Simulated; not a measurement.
**A computed series for InP: response to strain**

Base system: InP in the zinc blende structure (space group F-43m, No. 216; a = 5.8784 Å). Axes: x, y, z lie along the cube axes.

Strains are applied to the cell and any free atomic positions relax; under biaxial strain the out-of-plane vector relaxes too.

The values are results of plane-wave PAW DFT at the PBEsol level (unnamed code 420 eV), scalar-relativistic without spin-orbit coupling, not measurements.

Candidates:
(a) biaxial strain +0.83 %, plane normal [111], relaxed out of plane
(b) biaxial strain −0.83 %, plane normal [111], relaxed out of plane
(c) biaxial strain −1.67 %, plane normal [111], relaxed out of plane
(d) biaxial strain −2.08 %, plane normal [111], relaxed out of plane

Q: Order them by out-of-plane strain, lowest first.

A: (a) biaxial strain +0.83 %, plane normal [111], relaxed out of plane (-0.50 %), (b) biaxial strain −0.83 %, plane normal [111], relaxed out of plane (+0.51 %), (c) biaxial strain −1.67 %, plane normal [111], relaxed out of plane (+1.04 %), (d) biaxial strain −2.08 %, plane normal [111], relaxed out of plane (+1.32 %)

Stability against distortions was not tested.
